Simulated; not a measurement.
Consider the following.

```
GaN
1.0
    6.06454     0.00000     0.00000
    0.00000     3.29546     0.00000
    0.00000     0.00000     5.40893
Ga N
4 4
Cartesian
  4.06349   2.47159   4.88437
  5.03332   0.82386   2.17990
  2.00105   0.82386   0.52457
  1.03122   2.47159   3.22903
  1.99690   2.47159   4.86340
  1.03537   0.82386   2.15894
  4.06764   0.82386   0.54553
  5.02917   2.47159   3.24999
```

This is a hypothetical orthorhombic (Pnma) form of GaN, not the stable wurtzite phase. No spin polarisation.

Hole doping at 5.0×10^21 cm⁻³ (0.540 per cell), with a uniform compensating background at fixed cell and a 300 K Fermi–Dirac width.

Level of theory: PBE, no spin-orbit coupling. k-mesh 8×14×9 (Γ-centred); smearing 0.0259 eV (Fermi–Dirac).

Predict the Fermi level from band edge and the gap between the valence and conduction bands of the doped cell.

The Fermi level relative to the doped band's edge (positive inside the band; to 0.05 eV) is +0.35 eV. The gap between the valence and conduction bands of the doped cell is 1.78 eV; the undoped host has 1.61 eV.

Carriers are added with a uniform compensating background; total energy and stress of such cells depend on the potential's zero and are not compared. Relaxations keep the symmetry of their start, so a distortion to a lower symmetry or another phase is not found.
